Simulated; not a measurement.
The reference is Ca in the fcc (Cu type) structure (space group Fm-3m, No. 225; relaxed with 0.1 eV smearing).

```xyz
1
Lattice="0.0000 2.7842 2.7842 2.7842 0.0000 2.7842 2.7842 2.7842 0.0000" Properties=species:S:1:pos:R:3 pbc="T T T"
Ca     0.0000     0.0000     0.0000
```

Cartesian axes are those of the cell as printed.

Calculations: Kohn–Sham DFT with the r2SCAN functional, run with PAW and 500 eV plane waves, without spin-orbit coupling.

Perturbation: the cell is scaled by 1.0280 in all directions, atoms relaxed at fixed cell.

Problem. Predict the stress tensor and what it implies for the stiffness.

Solution. Stress of the strained cell less that of the base (GPa, compression positive):
```
   -1.3     0.0     0.0
    0.0    -1.3     0.0
    0.0     0.0    -1.3
```

Then B = −ΔP/(ΔV/V₀) with ΔV/V₀ = 0.0864 gives secant stiffness values (nonlinear terms included at this strain): B ≈ 15 GPa.

As a check, the harmonic strain energy −½ V₀ Δσ:ε is 15 meV/atom; the computed energy rise is 16 meV/atom.

Whether these cells are dynamically stable was not tested.
